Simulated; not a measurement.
## AlN under load (space group F-43m): band-edge transport data

Here is the system:

```
AlN
1.0
    0.00000     2.20604     2.20604
    2.20604     0.00000     2.20604
    2.20604     2.20604     0.00000
Al N
1 1
Direct
  0.00000   0.00000   0.00000
  0.25000   0.25000   0.25000
```

These are PBE with spin-orbit coupling, rigid bands (plane waves, PAW) values and carry that method's errors. Condition of this run: hydrostatic pressure of -4.5 GPa (compression positive) (the target of the relaxation). Geometry: cell and atoms relaxed with PBEsol, then loaded as said.

```yaml
band_gap: 3.30 eV
electron conductivity mass (300 K, dilute): 0.38 mₑ
hole conductivity mass (300 K, dilute): 1.47 mₑ
effective density of states N_c (300 K): 1.8e19 cm⁻³
effective density of states N_v (300 K): 4.9e20 cm⁻³
density_of_states_mass_electrons: 0.82 mₑ
density_of_states_mass_holes: 7.2 mₑ
Seebeck coefficient, n-type 1e19 cm⁻³, 300 K: -271 μV/K
best n-type power factor at 300 K for τ = 10 fs (best axis; densities from 1e16 to 1e21 cm⁻³ tried, whether or not they can be reached): 7.7 μW/(cm·K²) at 1e20 cm⁻³
Seebeck coefficient, p-type 1e19 cm⁻³, 300 K: 544 μV/K
```

Rigid bands; masses and Seebeck coefficients take one relaxation time τ for all states and one kind of carrier; polarons and phonon drag are left out. Geometry: cell and atoms relaxed with PBEsol.

AlN under load (space group F-43m) is not the form stable at room temperature and pressure; it is a metastable, high-pressure, high- or low-temperature or hypothetical form.
